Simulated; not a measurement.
Start from Ni₃Si in the Cu3Au type structure (space group Pm-3m, No. 221; a = 3.462 Å; not spin-polarised; relaxed with 0.1 eV smearing). Axes: x, y, z lie along the cube axes.

Method: PBEsol, PAW, cutoff 420 eV, no spin-orbit coupling.

A first run, uniaxial strain ε_zz = +1.67 %, gives secant values C11 ≈ 340 GPa and C12 ≈ 170 GPa from its stress. A second run applies biaxial strain +0.92 %, plane normal [001], relaxed out of plane.

### Question
What does linear elasticity predict for −ε⊥/ε∥ in the second run, and what does the run give?

### Answer
Linear elasticity: 2 C12/C11 ≈ 1.0. The run gives 1.02, which agrees within the rounding of the two constants.

Whether these cells are dynamically stable was not tested. All final runs are without spin polarisation.
